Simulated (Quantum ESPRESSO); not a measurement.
A self-consistent single point of the (001) slab of SrO (cut from a parent of space group no. 225; 4 atoms in the cell) with Quantum ESPRESSO.

Computed with PBEsol, GBRV 1.5 ultrasoft (PBESOL) pseudopotentials (plane waves; Quantum ESPRESSO).

The change in words: vacuum of 10 angstrom (first run: 14 Å); tstress: true → default; tefield: default → true; dipfield: default → true; edir: default → 3; emaxpos: default → 0.97; eopreg: default → 0.05; and 1 further keys. Reference geometry:
```
CELL_PARAMETERS angstrom
      3.63043     0.00000     0.00000
     -3.63043     3.63043     0.00000
      0.00000     0.00000    16.56719
ATOMIC_POSITIONS crystal
  O  0.00000 0.50000 0.57748
  O  0.00000 0.00000 0.42252
  Sr 0.00000 0.00000 0.57748
  Sr 0.00000 0.50000 0.42252
```

Reference input (self-consistent single point, DFT, PBEsol, plane waves, GBRV 1.5 ultrasoft (PBESOL) pseudopotentials): ecutwfc = 40 Ry; ecutrho = 200 Ry; occupations = smearing; smearing = fermi-dirac; degauss = 0.0036749 Ry; potentials = {O: o_pbesol_v1.2.uspp.F.UPF, Sr: sr_pbesol_v1.uspp.F.UPF}; K_POINTS = automatic 4 4 1 0 0 0; conv_thr = 1e-09 Ry; mixing_beta = 0.4. This run's input differs from it in these lines:

```diff
@@ -6,3 +6,4 @@
     tprnfor = .true.,
-    tstress = .true.,
+    tefield = .true.,
+    dipfield = .true.,
 /
@@ -17,2 +18,6 @@
     degauss = 0.0036749,
+    edir = 3,
+    emaxpos = 0.970,
+    eopreg = 0.05,
+    eamp = 0.0,
 /
@@ -26,6 +31,6 @@
 ATOMIC_POSITIONS {angstrom}
-O    -1.8152140000    1.8152140000    9.5671860144
-O     0.0000000000    0.0000000000    7.0000009856
-Sr    0.0000000000    0.0000000000    9.5671860144
-Sr   -1.8152140000    1.8152140000    7.0000009856
+O     1.8152140000    1.8152140000    7.5671796415
+O     0.0000000000    0.0000000000    5.0000053585
+Sr    0.0000000000    0.0000000000    7.5671796415
+Sr    1.8152140000    1.8152140000    5.0000053585
 K_POINTS {automatic}
@@ -35,3 +40,3 @@
   -6.8605146352     6.8605146352     0.0000000000
-   0.0000000000     0.0000000000    31.3074460855
+   0.0000000000     0.0000000000    23.7485378075
```

The program printed (abridged):

```
     Self-consistent Calculation

     iteration #  1     ecut=    40.00 Ry     beta= 0.40

     negative rho (up, down):  1.268E-01 0.000E+00

     Adding external electric field

     Computed dipole along edir(3) :
        Dipole                0.0013 Ry au,          0.0032 Debye
        Dipole field          0.0000 Ry au,

        Potential amp.       -0.0006 Ry
        Total length         22.5611 bohr

     total energy              =    -204.50640947 Ry
     estimated scf accuracy    <       1.89214673 Ry

     iteration #  2     ecut=    40.00 Ry     beta= 0.40

     negative rho (up, down):  1.282E-01 0.000E+00

   [... lines left out ...]
        Dipole field          0.0000 Ry au,

        Potential amp.       -0.0000 Ry
        Total length         22.5611 bohr

     total energy              =    -205.03409708 Ry
     estimated scf accuracy    <          1.8E-09 Ry

     iteration # 13     ecut=    40.00 Ry     beta= 0.40

     negative rho (up, down):  1.307E-01 0.000E+00

     Adding external electric field

     Computed dipole along edir(3) :
        Dipole                0.0001 Ry au,          0.0001 Debye
        Dipole field          0.0000 Ry au,

        Potential amp.       -0.0000 Ry
        Total length         22.5611 bohr
     End of self-consistent calculation

     the Fermi energy is     2.2701 ev

!    total energy              =    -205.03409708 Ry
     estimated scf accuracy    <          5.5E-11 Ry
     smearing contrib. (-TS)   =      -0.00000000 Ry
     internal energy E=F+TS    =    -205.03409708 Ry

     electric field correction =       0.00000000 Ry

     convergence has been achieved in  13 iterations

     negative rho (up, down):  1.307E-01 0.000E+00

     Forces acting on atoms (cartesian axes, Ry/au):

     atom    1 type  1   force =    -0.00000004   -0.00000010   -0.02410765
     atom    2 type  1   force =    -0.00000002   -0.00000008    0.02411019
     atom    3 type  2   force =    -0.00000005   -0.00000004   -0.00194799
     atom    4 type  2   force =     0.00000010    0.00000022    0.00194545

     Total force =     0.034206     Total SCF correction =     0.000016

   JOB DONE.
```

The run converged in 13 iterations. Against the reference run the free energy hardly moves (within 1 meV/atom), the largest force hardly changes (0.621 to 0.620 eV/Å) and the gap on the mesh goes from 2.435 to 2.336 eV.

The starting cell has typed, rounded lattice constants, without a prior relaxation at this level. The slab is cut from that crystal, and its faces are unrelaxed. Its lattice was rescaled by up to half a per cent. Spin polarisation is off, though cut faces can carry moments; a gap of a slab can lie between surface states.
